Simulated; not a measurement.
Take ZrS2 in the CdI2 type structure (space group P-3m1, No. 164; a = 3.6743 Å, c = 5.8603 Å; layered, stacked along the Cartesian z axis) as the base.

Structures relaxed with r2SCAN+rVV10, spin-orbit coupling left out.

Base:

Simulated powder pattern, Cu Kα1, λ = 1.54056 Å (kinematic, ideal powder, no thermal factors, no anomalous dispersion; the 10 strongest lines at most, above 2 %, up to 2θ = 90°):

```tsv
2θ (°)	I/Imax (%)	hkl
15.11	80	(001)
28.02	20	(100)
31.98	100	(011)
41.88	62	(012)
49.58	29	(110)
52.13	19	(111)
55.12	21	(103)
60.22	15	(201)
66.86	15	(202)
87.63	15	(122)
```

One thing is altered: O takes the place of S on all its sites; the structure is relaxed again.

How do the reflections move or split?


Simulated powder pattern, Cu Kα1, λ = 1.54056 Å (kinematic, ideal powder, no thermal factors, no anomalous dispersion; the 10 strongest lines at most, above 2 %, up to 2θ = 90°):

```csv
2θ (°),I/Imax (%),hkl
19.46,100,(001)
31.65,48,(100)
37.42,93,(011)
51.48,48,(012)
56.37,23,(110)
60.22,26,(111)
69.64,14,(201)
70.29,17,(103)
71.01,8.1,(112)
79.83,12,(202)
```

The indices refer to each structure's own conventional cell; one index is shown for lines that coincide.

Stability against distortions was not tested. As relaxed here, ZrO2 is a hypothetical phase, not in the database extracts checked.
